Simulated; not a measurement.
Base system: LiCl in the rock salt structure (space group Fm-3m, No. 225).

```
CELL_PARAMETERS angstrom
      0.00000     2.57519     2.57519
      2.57519     0.00000     2.57519
      2.57519     2.57519     0.00000
ATOMIC_POSITIONS crystal
  Li 0.00000 0.00000 0.00000
  Cl 0.50000 0.50000 0.50000
```

Cartesian axes are those of the cell as printed.

The values are results of Kohn–Sham DFT with the PBE functional, run with PAW and 420 eV plane waves, no spin-orbit coupling, not measurements.

Before the change:

- Pressure: 0.00 GPa
- Shortest interatomic distance: 257.5 pm
- Band gap: 6.26 eV

Modification: the cell is compressed by 2.00 % along z with no lateral relaxation, atoms relaxed at fixed cell.

Question: What does the calculation give for the pressure, shortest interatomic distance, band gap and energy relative to the base after the change?

Answer: The pressure (mean of the normal stresses, compression positive) goes from zero to 0.70 GPa; the shortest interatomic distance drops by 5.15 pm to 252.4 pm; the band gap goes up by 0.10 eV to 6.36 eV; the energy goes up by 1.2 meV/atom.

The cells carry an imposed strain or load. Whether these cells are dynamically stable was not tested.
